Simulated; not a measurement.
Substrate model: beta-cristobalite SiO2(111) with single silanols, 2x2 cell, lowest Si atoms H-capped and held; cell 10.3 x 10.3 Å at 60°; in-plane lattice constant set by hand; about 7 Å thick over the host's atoms, 24 atoms held. These are PBE-D3(BJ) (plane waves to 420 eV, PAW) values and carry that method's errors. Sampling: 1x1x1 k points. The slab states were run without spin polarisation. No Hubbard U. Results hold for this slab, coverage and mesh. All energies are electronic energies at 0 K, without vibrations. Each state was relaxed from one prepared geometry.

One H2O a cell is brought to the surface left by an earlier step (TiCl4 exchanges a ligand with a surface O-H group and HCl forms), after HCl has left. Relaxed result near the molecule:

```csv
atom,x (Å),y (Å),z (Å)
H(49),5.473,8.203,9.714
O(50),7.645,4.260,9.194
H(53),3.289,4.083,9.597
H(55),9.305,8.193,9.516
Ti(a0),7.331,4.712,10.864
Cl(a2),5.278,3.778,11.040
Cl(a3),7.411,6.953,10.614
Cl(a4),9.076,3.762,11.866
O(b0),6.804,5.253,13.087
H(b1),7.463,4.796,13.639
H(b2),5.948,4.827,13.273
```

**Question.** What is the adsorption energy against the free H2O and the slab before, and how much of it is dispersion?

**Answer.** -0.43 eV (negative: bound); the D3 term gives -0.12 eV of it. Bonds to the surface: Ti(a0)-O(b0) 2.35 Å.

The cristobalite slab is an idealised model of a hydroxylated silica surface, not a relaxed bulk phase.
